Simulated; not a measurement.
(MgS)7/(ZnSe)7 zinc blende (110) superlattice on MgS (MgS held in this type, which need not be the stable form)

A (110) superlattice of 7 layers of MgS and 7 of ZnSe (both in the zinc blende type), in-plane lattice that of MgS; the cell holds Mg7S7Zn7Se7 (MgS held in this type, which need not be the stable form). Offsets are the edge of ZnSe less that of MgS.

Values marked by level come from PBE (plane waves to 420 eV, PAW); HSE06 (plane waves to 420 eV, PAW). Geometries and values that name no level are of the first. Spin–orbit coupling is left out; PBE gaps are too small against experiment. Its k-point mesh 6×4×1, Fermi–Dirac width 0.01 eV. HSE06 ran on meshes of its own (4×3×1, 5×4×5); its edges and gaps are taken over the mesh and over extra points off it, mostly where PBE has its edges.

```
Quantity                                                                                Result
-----------------------------------------------------------------------  ---------------------
period                                                                                 28.34 Å
in-plane lattice vector                                                                4.029 Å
strain of bulk ZnSe held on this lattice, in plane and along the normal  -0.60 %, then +0.45 %
PBE gap of the superlattice over the mesh and listed points off it                     1.53 eV
HSE06 gap of the superlattice over the mesh and listed points off it                   2.60 eV
valence offset, ZnSe less MgS (PBE)                                                   +1.34 eV
valence offset, ZnSe less MgS (HSE06 edges on the PBE line-up)                        +1.43 eV
```

```
CELL_PARAMETERS angstrom
      4.02922     0.00000     0.00000
      0.00000     5.69814     0.00000
      0.00000     0.00000    28.34142
ATOMIC_POSITIONS crystal
  Mg 0.00000 0.01354 0.00052
  S  0.50000 0.26119 0.99960
  Mg 0.50000 0.51492 0.07045
  S  0.00000 0.76389 0.07139
  Mg 0.00000 0.01487 0.14215
  S  0.50000 0.26492 0.14174
  Mg 0.50000 0.51437 0.21302
  S  0.00000 0.76427 0.21302
  Mg 0.00000 0.01487 0.28388
  S  0.50000 0.26492 0.28429
  Mg 0.50000 0.51492 0.35558
  S  0.00000 0.76389 0.35464
  Mg 0.00000 0.01354 0.42551
  S  0.50000 0.26119 0.42643
  Zn 0.50000 0.48532 0.49680
  Se 0.00000 0.73754 0.49816
  Zn 0.00000 0.98464 0.56982
  Se 0.50000 0.23709 0.56894
  Zn 0.50000 0.48497 0.64098
  Se 0.00000 0.73651 0.64141
  Zn 0.00000 0.98548 0.71302
  Se 0.50000 0.23707 0.71302
  Zn 0.50000 0.48497 0.78505
  Se 0.00000 0.73651 0.78462
  Zn 0.00000 0.98464 0.85621
  Se 0.50000 0.23709 0.85709
  Zn 0.50000 0.48532 0.92923
  Se 0.00000 0.73754 0.92787
```
